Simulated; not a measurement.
A structure of germanene on germanene (facing atoms over hollows or bridges; germanene a predicted or substrate-bound sheet, here free) off equilibrium:

```yaml
crystal:
  lattice:
    - [4.02076, 0.00000, 0.00000]
    - [-2.01038, 3.48208, 0.00000]
    - [0.00000, 0.00000, 22.91000]
  atoms:
    - { symbol: Ge, position: [0.33333, 0.66667, 0.39284] }
    - { symbol: Ge, position: [0.66667, 0.33333, 0.42252] }
    - { symbol: Ge, position: [0.00000, 0.00000, 0.57748] }
    - { symbol: Ge, position: [0.33333, 0.66667, 0.60716] }
```

All values below come from PBE+D3(BJ) (plane waves to 420 eV, PAW). Scalar-relativistic, without spin–orbit coupling. Its k-point mesh 12×12×1, Fermi–Dirac width 0.05 eV. A dipole correction is on.

**Question.** What forces act on the atoms (eV/Å, in the order given)?

**Answer.** 
| atom | Fx | Fy | Fz |
|---|---|---|---|
| Ge1 | 0.000 | 0.000 | -0.006 |
| Ge2 | 0.000 | 0.000 | 0.158 |
| Ge3 | 0.000 | 0.000 | -0.158 |
| Ge4 | 0.000 | 0.000 | 0.006 |
